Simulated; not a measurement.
Substrate model: C(111) 1x1 surface, 12 top atoms, 3 bilayers, bottom bilayer H-capped and fixed, every top atom capped by H; cell 7.5 x 8.7 Å; H removed to leave two neighbouring bare sites; about 5 Å thick over the host's atoms, 36 atoms held. Level of theory: PBE-D3(BJ) (plane waves to 420 eV, PAW). k mesh 2 x 1 x 1. Some slab states were started with spin and the others were run without it. A thicker slab, a larger cell or a denser mesh can move such energies by a tenth of an eV or more. No zero-point or entropy terms are included. Each state was relaxed from one prepared geometry.

One H2O a cell is brought to C(111):H with two neighbouring bare sites. Relaxed result near the molecule:

```csv
atom,x (Å),y (Å),z (Å)
C(1),1.256,2.171,6.615
C(15),0.001,4.352,6.724
C(17),1.262,5.079,6.238
H(29),-0.003,4.359,7.828
H(30),1.260,6.537,7.824
C(32),3.782,2.169,6.729
C(34),2.511,2.903,6.275
H(46),3.797,2.162,7.833
C(47),2.518,4.358,6.617
C(49),3.772,5.077,6.235
H(61),3.772,6.536,7.823
H(92),5.036,4.349,7.824
O(a0),2.124,3.792,9.488
H(a1),1.674,2.950,9.301
H(a2),2.354,4.116,8.580
```

Task: What is the adsorption energy against the free H2O and the slab before, and how much of it is dispersion?

Result: -0.37 eV (negative: bound); the D3 term gives -0.18 eV of it. Its closest contacts to the rest of the cell: H(a2)...C(47) 1.99 Å, H(a2)...H(29) 2.49 Å, H(a2)...H(46) 2.54 Å.
